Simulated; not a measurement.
Base system: Ge in the diamond structure (space group Fd-3m, No. 227; a = 5.7622 Å).

The other end (x = 1) is Sn in the diamond structure (space group Fd-3m, No. 227): 36.85 Å³/atom, gap zero.

Computed with PBE (PAW; 420 eV plane waves; no SOC), earlier PAW set.

For the base:

| Item | Result |
|---|---|
| Shortest interatomic distance | 2.495 Å |
| Band gap | zero |

Modification: a fraction x = 0.5 of the Ge sites is given to Sn, ordered in a cell of 8 atoms (starting symmetry R3m) and fully relaxed.

Starting cell:

```xyz
8
Lattice="-3.1204 0.0000 -3.1204 -3.1204 3.1204 0.0000 6.2408 9.3612 -9.3612" Properties=species:S:1:pos:R:3 pbc="T T T"
Sn    -3.1204     3.1204    -3.1204
Ge    -3.1204     6.2408    -6.2408
Ge     3.1204     6.2408    -6.2408
Sn     3.1204     9.3612    -9.3612
Ge    -4.6806     4.6806    -4.6806
Sn     1.5602     4.6806    -4.6806
Ge     1.5602     7.8010    -7.8010
Sn     1.5602    10.9214   -10.9214
```

What does the calculation give for the shortest interatomic distance, deviation of the volume from the linear, mixing energy and band gap after the change?

The shortest interatomic distance goes up by 0.005 Å (2.495 Å → 2.500 Å); the deviation of the volume from the linear (Vegard-type) interpolation is -0.5 %; the mixing energy amounts to +0.07 eV/atom (to 0.01 eV only: unlike meshes or grids); the band gap is still zero.

These are small ordered cells, not random alloys; other orderings at the same x differ. Whether these cells are dynamically stable was not tested. All final runs are without spin polarisation. A zero or small gap of SnGe and Ge can be the functional's error rather than a property of the material.
